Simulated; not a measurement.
**Competing hops of interstitial Zn in zinc-blende BN, charge state +2**

Defect migration in zinc-blende BN: interstitial Zn, charge state +2. Calculation: PBE, PAW (plane waves to 420 eV).

64-site cell at the relaxed PBE lattice, a 2×2×2 k-point mesh shifted by half a step, smearing 0.01 eV, spin-restricted, no finite-size correction. Static, classical nuclei. The charge state is imposed; whether it is stable for some Fermi level was not computed. Sites that were not tried may lie lower.

Barriers: single points on a 3×3×3 k-point mesh shifted by half a step at the bands' geometries.

```csv
Route,Start site over the lowest site run (eV),Hop (Å),Forward barrier (eV),Backward barrier (eV),Neighbours at the start,Neighbours at the saddle,Saddle order,"Forward, on the band's own sampling (eV)"
"a concerted move, in which Zn travels most (a rearrangement that moves the defect's centre by under 1 Å)",0.55,0.86,0.16,0.16,"3 B at 1.88, B at 2.14; 3 N at 1.80, 3 N at 2.21 Å","B at 1.80, B at 1.82, 2 B at 1.92; N at 1.78, 2 N at 1.91, 2 N at 1.98, N at 2.15 Å","inconclusive, on a symmetry element",0.16
"a concerted move, in which Zn travels most",0.55,1.72,0.33,0.33,"3 B at 1.88, B at 2.14; 3 N at 1.80, 3 N at 2.21 Å","B at 1.93, 2 B at 2.01, 2 B at 2.04, B at 2.16; N at 1.71, N at 1.73, 2 N at 1.81 Å","inconclusive, on a symmetry element",0.33
```

Paths come from CI-NEB runs. Of the routes that converged and passed our checks, the lowest saddle point lies 0.70 eV above the lowest of the sites run (a concerted move, in which Zn travels most (a rearrangement that moves the defect's centre by under 1 Å)); other sites, such as split forms, and other routes may lie lower. A band can be held on a symmetry element, so unchecked saddle points there may be too high. Both hops join equivalent copies of the site 0.55 eV above the lowest one. No usable route out of the lowest site was found, so 0.70 eV is not its migration barrier. 1 more band(s) gave no usable saddle point.
